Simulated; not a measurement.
Hops of point defects in diamond, each between lowest sites run for its defect: PBE bands (plane waves to 420 eV, PAW, climbing-image NEB) beside r2SCAN single points (500 eV) at the PBE geometries. Static nuclei, no finite-size correction. The rows are a random draw from the bands that converged and passed our checks of state and shape. Saddle orders were checked for a part of the study's bands only and are not shown. Charge states are imposed.

| Row | Defect | Route | Hop (Å) | Cell and PBE mesh | r2SCAN k-points | PBE barrier x (eV) | r2SCAN barrier y (eV) |
|---|---|---|---|---|---|---|---|
| 1 | interstitial Be, charge +2 | Be moves farthest | 1.55 | 64 sites, 2×2×2 shifted | same mesh | 1.35 | 1.35 |
| 2 | interstitial Mg, charge +2 | Mg moves farthest | 1.55 | 64 sites, 2×2×2 shifted | same mesh | 2.02 | 2.12 |
| 3 | interstitial Na, charge +1 | Na moves farthest | 1.55 | 64 sites, 2×2×2 shifted | same mesh | 2.01 | 2.10 |
| 4 | interstitial Li, charge +1 | Li moves farthest | 1.55 | 216 sites, Γ | same mesh | 1.82 | 1.88 |
| 5 | interstitial F, charge -1 | F moves farthest | 1.48 | 64 sites, 2×2×2 shifted | same mesh | 0.49 | 0.57 |
| 6 | interstitial Cu, charge +1 | Cu moves farthest | 1.55 | 216 sites, Γ | same mesh | 0.41 | 0.39 |
| 7 | interstitial C, charge +2 | C moves farthest | 1.32 | 64 sites, 2×2×2 shifted | same mesh | 1.51 | ? |

Task: Fit a straight line y = a x + b to rows 1 to 6, predict row 7, and compare with the computed value.

Result: Means: x̄ = 1.350, ȳ = 1.402 eV. Sums: Sxx = 2.729, Sxy = 2.833 eV². So a = Sxy/Sxx = 1.038 and b = ȳ − a x̄ = 0.001 eV, with a scatter of 0.05 eV about the line. Row 7: 1.038 × 1.51 + 0.001 ≈ 1.57 eV. The computed r2SCAN value is 1.56 eV, -0.01 eV from the line, within the scatter. The line only summarises these rows of one host.
